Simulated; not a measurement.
Unnamed-code run on FeRh (P4mm, 2 atoms in the cell): self-consistent single point.

Method of the run: LDA (PW92), default PAW files made with PBE (plane waves; the unnamed code).

```
CELL_PARAMETERS angstrom
      3.00705     0.00000     0.00000
      0.00000     3.00705     0.00000
      0.00000     0.00000     3.00705
ATOMIC_POSITIONS crystal
  Fe 0.00000 0.00000 0.01663
  Rh 0.50000 0.50000 0.50000
```
Moments meant for the start (each program seeds them in its own way; μB, in the order of the atoms Fe Rh): 4.0 1.0.

Reference input (self-consistent single point, DFT, LDA (PW92), plane waves, default PAW files made with PBE): basis.ecutwfc = 420 eV; kpoints.mp_grid.grid = 11 11 11; hamiltonian.xc = lda; hamiltonian.pseudopotentials = {kind: paw} (the program's default PAW files); magnetization.spin_polarized = true; scf.occupations.method = gaussian; scf.occupations.width = 0.1 eV. This run's input differs from it in these lines:

Unnamed-code input:
```diff
@@ -12,3 +12,3 @@
 kpoints:
-  mp_grid: { grid: [11, 11, 11] }
+  mp_grid: { grid: [18, 18, 18] }
 hamiltonian:
@@ -19,3 +19,3 @@
 scf:
-  occupations: { method: gaussian, width: 0.1 }
+  occupations: { method: methfessel_paxton, width: 0.01 }
 output:
```

Output (repeated stretches shortened):

```
SCF iter   1: F=—  HF=-10699.162181 eV  |F-HF|=—  |Δ(HF+E_count)|=         —  Δρ=6.39e-2 (↑6.29e-2 ↓6.39e-2)  dr2=3.02e0  dr2_m=3.08e-1  M=4.241 μB ∫|m|=4.251 μB  β_m=0.30  ethr=3.10e-3  ⟨swp⟩=4.9  Hψ=99174  notcnv=0
Mixer restart at iter 1: flushing history
all-band conjugate gradients solve this SCF's bands
preconditioner: auto → none
   [... lines left out ...]
SCF iter  11: F=—  HF=-10698.260031 eV  |F-HF|=—  |Δ(HF+E_count)|=   8.12e-7  S|Δr|=    0.00e0  Δρ=2.63e-5 (↑1.98e-5 ↓2.63e-5)  dr2=4.37e-8  dr2_m=1.15e-7  M=4.219 μB ∫|m|=4.268 μB  β_m=0.49  ethr=3.03e-10  ⟨swp⟩=6.4  Hψ=103202  notcnv=0
SCF iter  12: F=-10698.260031 eV  HF=-10698.260031 eV  |F-HF|=4.87e-9  |Δ(HF+E_count)|=   9.34e-8  S|Δr|=    0.00e0  Δρ=5.98e-6 (↑1.92e-6 ↓5.98e-6)  dr2=5.49e-9  dr2_m=3.37e-9  M=4.219 μB ∫|m|=4.269 μB  ethr=1.32e-10  ⟨swp⟩=3.3  Hψ=70330  notcnv=0
SCF 1 converged in 12 iterations: F = -10698.260031 eV  dr2 = 5.49e-9
Stability not checked (fill_not_monotonic)
Magnetization: 4.2188 μB (18.6094 up, 14.3906 down)
Absolute magnetization: 4.2685 μB (∫|ρ↑−ρ↓|, with the PAW one-centre terms)
Spin contamination: 0.0438 ħ² per cell (⟨S²⟩ above its minimum at these occupations)
Per-site moments (μB) at R_I (Å): [(3.1496158132340493, 1.062450335695194), (1.01581663997662, 1.062450335695194)]
Free energy (F): -10698.260031 eV
Internal energy: -10698.260047 eV  (E = F + TS)
E sigma→0 (E₀):  -10698.260035 eV
Entropy (-TS):   0.000015 eV (0.008 meV/atom)
Fermi energy:    18.779781 eV
   [... lines left out ...]
  atom   2  Rh     0.00000000     0.00000000     0.17827206
--- Stress (GPa, compression-positive) ---
      -14.705143       0.000000      -0.000000
        0.000000     -14.705143       0.000000
       -0.000000       0.000000     -14.679110
  P = ⅓ Tr σ = -14.6965 GPa (-146.965 kbar)
  The stress holds the Pulay correction. Without it, at fixed plane waves, as pw.x and ABINIT print it: P = -14.8003 GPa
```

The run converged in 12 iterations. Against the reference run the free energy rises by 2.2 meV/atom, the pressure goes from -14.85 to -14.70 GPa, the largest force moves little (0.176 to 0.178 eV/Å) and the size of the net moment moves little (2.10 to 2.11 μB/atom).

The starting cell comes from a database of computed structures (which also holds hypothetical and non-ambient phases and stackings), without a prior relaxation at this level. Its lattice was rescaled by up to half a per cent. One atom was moved a little off its site on purpose. The magnetic order is ferromagnetic, as reached from the typed start. FeRh's low-temperature order is antiferromagnetic between neighbouring Fe atoms, which this cell with a single Fe atom can't hold. With a pressure of about -15 GPa the cell is away from its equilibrium volume at this level. The unnamed code's pressure includes its estimate of the finite-basis (Pulay) stress.

Cost on one core of a shared machine: roughly 2 min.
